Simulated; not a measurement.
Data:

End structure of NH3 on the 1x1 (100) surface of fcc Cu, one in a 2x2 cell, started at the site 'top Cu':

```
CELL_PARAMETERS angstrom
      5.13360     0.00000     0.00000
      0.00000     5.13360     0.00000
      0.00000     0.00000    24.50000
ATOMIC_POSITIONS crystal
  Cu 0.25000 0.25000 0.39086
  Cu 0.25000 0.75000 0.39086
  Cu 0.75000 0.25000 0.39086
  Cu 0.75000 0.75000 0.39086
  Cu 0.00000 0.00000 0.46272
  Cu 0.00000 0.50000 0.46272
  Cu 0.50000 0.00000 0.46272
  Cu 0.50000 0.50000 0.46272
  Cu 0.24752 0.24746 0.53733
  Cu 0.24752 0.75254 0.53733
  Cu 0.75259 0.24748 0.53731
  Cu 0.75259 0.75252 0.53731
  Cu 0.00056 0.00000 0.61521
  Cu 0.00021 0.50000 0.60775
  Cu 0.49996 0.00000 0.60774
  Cu 0.50033 0.50000 0.60860
  N  0.99118 0.00000 0.70195
  H  0.17548 0.00000 0.71778
  H  0.89490 0.16191 0.71555
  H  0.89490 0.83809 0.71555
```

Model: 20-atom slab, 5.3 Å thick at the start under the adsorbate (thin: gaps and levels are the slab's own), 6x6x1 mesh, Fermi-Dirac 0.1 eV, dipole correction, 8 atoms held, the rest relaxed; symmetry of the start imposed; no spin, no spin-orbit, no U, no dispersion correction. At the end it is bonded to Cu. In PBE it is, or lies within 0.03 eV of, the lowest of the starts that converged.

A negative adsorption energy means that the adsorbate is more stable on the surface than in its reference.

What change of the work function does PBE give?

-2.18 eV

Estimate the adsorption energy against NH3(g) that PBE returns for this input.

-0.38 eV

Estimate the work function of the top face that PBE returns for this input.

2.36 eV

What change of the step from the bottom to the top vacuum level, against the clean slab does PBE give?

-2.19 eV
